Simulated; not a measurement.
Ba on the Hf site + O vacancy (Ba_Hf+V_O) in monoclinic HfO2: one set of geometries, relaxed with PBE, evaluated (PAW, plane waves to 420 eV, 500 eV under r2SCAN) with PBE, r2SCAN.

Details: 96-site cell; 2×2×2 shifted k-points; start: the Hf site; O(1,3-fold) 2.05 Å away; charged states image-corrected; no spin–orbit coupling; finite-size errors of tenths of an eV; relaxed from one start, so a lower configuration may exist; charge +2 run only without a magnetic moment, though its two holes may prefer parallel spins, which would shift ε(+2/+1); flagged in the runs: a doubtful potential alignment, a host whose relaxation on this sampling wasn't shown to rest, a strain field that reaches the edge of the cell.

```json
[
 {"quantity": "host gap (eV)", "PBE": "4.04", "r2SCAN": "4.54"},
 {"quantity": "ε(+2/+1) above the VBM (eV)", "PBE": "0.13", "r2SCAN": "0.35"},
 {"quantity": "ε(+1/0) above the VBM (eV)", "PBE": "0.15", "r2SCAN": "0.39"},
 {"quantity": "largest moment on one atom at charge +1 (μB)", "PBE": "0.42", "r2SCAN": "0.47"},
 {"quantity": "neutral formation energy against bcc Ba, hcp Hf, O2 molecule in a box (eV)", "PBE": "8.15", "r2SCAN": "8.68"}
]
```

PBE narrows the gap by 0.50 eV against r2SCAN and puts the levels 0.23 eV closer to the valence-band maximum on average. Both functionals are semilocal: they underestimate gaps and tend to spread holes out too much, so levels this close to the valence band may lie deeper in reality.

The program is an electronic-structure code.
